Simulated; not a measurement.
Terminations of the (111) surface of fcc Ni, ferromagnetic, measured from the surface 'clean 1x1'. Atoms come from or go to: Al: fcc Al, Au: fcc Au, Cu: fcc Cu, Ge: germanium, Mn: fcc-type Mn, layered antiferromagnet, Ni: fcc Ni, ferromagnetic, O: ½ O2(g), Rh: fcc Rh, Sn: beta tin. ΔE is the energy of forming the row's surface from that one (negative: more stable at these reservoirs); the vacuum level's shift is aligned on the shared bottom. No zero-point or thermal terms. These are constructed structures in small cells; real faces may alloy, dewet or reconstruct in larger ones, and not all known structures of the face are among them. Slabs of about 10 Å with all that they carry, Fermi-Dirac smearing of 0.1 eV. Bottom of the slabs: a bare face, its two planes held. Relaxed from the named starts with such symmetry as they have, on meshes of like density; energies extrapolated to zero smearing; no spin-orbit coupling, no U. Spin-polarised runs, if any, are marked in brackets, and their order is one that fits the cell; the others ran without spin. The buried Mn layer ended in a low-spin ferromagnetic state (about 0.9 μB on Mn, from a start at 4 μB); its 1x1 cell can't hold antiferromagnetic order within the layer, which may lie lower. Where a second, spin-polarised start was run, the lower counts. A dash marks a value that is undefined for that row (no clear gap, or no work function of a gapped slab) or was not read reliably on its mesh.

These are PBE (plane waves to 420 eV, PAW) values and carry that method's errors.

```csv
surface,atoms added per 1x1,ΔE per 1x1 (eV),shift of the vacuum level (eV),work function (eV)
"(√3x√3)R30° surface alloy, Al on one Ni site of the top plane [spin, 9.6 μB a cell]","+0.333 Al, -0.333 Ni",-0.57,-0.16,4.90
"(√3x√3)R30° layer of O, one a cell, on the site that continues the host's stacking [spin, 11.2 μB a cell]",+0.333 O,___,0.93,5.99
"a pseudomorphic layer of Ge in the other hollow [spin, 3.4 μB a cell]",+1 Ge,0.20,-1.07,3.99
"a layer of Mn in place of the third plane [spin, 3.5 μB a cell]","+1 Mn, -1 Ni",___,0.05,5.10
"a layer of Cu in place of the second plane [spin, 2.9 μB a cell]","+1 Cu, -1 Ni",0.06,0.12,5.18
"(√3x√3)R30°, one Ni site of the top plane empty [spin, 11.3 μB a cell]",-0.333 Ni,___,-0.58,4.48
"a pseudomorphic layer of Au in the other hollow [spin, 3.9 μB a cell]",+1 Au,___,-0.06,5.01
"a layer of Sn in place of the second plane [spin, 2.2 μB a cell]","-1 Ni, +1 Sn",___,0.22,5.28
"a pseudomorphic layer of Rh in the other hollow [spin, 4.5 μB a cell]",+1 Rh,0.34,0.25,5.31
```

Problem. Fill in the missing entries.

Solution. 
- (√3x√3)R30° layer of O, one a cell, on the site that continues the host's stacking [spin, 11.2 μB a cell], ΔE per 1x1 (eV): -0.74
- a layer of Mn in place of the third plane [spin, 3.5 μB a cell], ΔE per 1x1 (eV): 0.17
- (√3x√3)R30°, one Ni site of the top plane empty [spin, 11.3 μB a cell], ΔE per 1x1 (eV): 0.36
- a pseudomorphic layer of Au in the other hollow [spin, 3.9 μB a cell], ΔE per 1x1 (eV): 0.68
- a layer of Sn in place of the second plane [spin, 2.2 μB a cell], ΔE per 1x1 (eV): 3.78
